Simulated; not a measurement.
Surface: beta-cristobalite SiO2(111) with single silanols, 2x2 cell, lowest Si atoms H-capped and held; cell 10.3 x 10.3 Å at 60°; in-plane lattice constant set by hand; about 7 Å thick over its heavy atoms, 24 atoms held. Computed with PBE-D3(BJ) (plane waves to 420 eV, PAW). Sampling: 1x1x1 k points. The slab states were run without spin polarisation. Results hold for this slab, coverage and mesh. Energies are static: no zero-point or thermal part. Relaxed states are local minima reached from one prepared geometry each.

End state of this step: the surface fragment of SiH4 exchanges a second ligand with a neighbouring O-H group. Atoms near the product:

| atom | x (Å) | y (Å) | z (Å) |
|---|---|---|---|
| Si(0) | -0.485 | -0.697 | 7.540 |
| Si(8) | -5.644 | -0.221 | 7.686 |
| O(16) | -1.183 | -2.025 | 6.907 |
| O(18) | -1.668 | 0.454 | 7.539 |
| O(28) | -4.905 | -4.115 | 7.481 |
| O(48) | 0.159 | -1.288 | 8.945 |
| H(49) | -3.249 | -1.818 | 9.894 |
| O(52) | -2.907 | -4.867 | 9.063 |
| H(53) | -3.076 | -4.041 | 9.542 |
| O(54) | -5.340 | -0.368 | 9.289 |
| H(55) | -6.100 | -0.635 | 9.831 |
| Si(a0) | 1.195 | -2.342 | 9.717 |
| H(a2) | 2.400 | -1.529 | 10.062 |
| H(a3) | -2.544 | -2.046 | 10.040 |
| H(a4) | 0.460 | -2.804 | 10.920 |

Task: What energy does it take to move H2 into the gas, one a cell, with the surface relaxed behind it, and what are its closest contacts before it leaves?

Result: 0.12 eV. Its closest contact to the surface is H(a3) to H(53) at 2.12 Å.

The cristobalite slab is an idealised model of a hydroxylated silica surface, not a relaxed bulk phase.
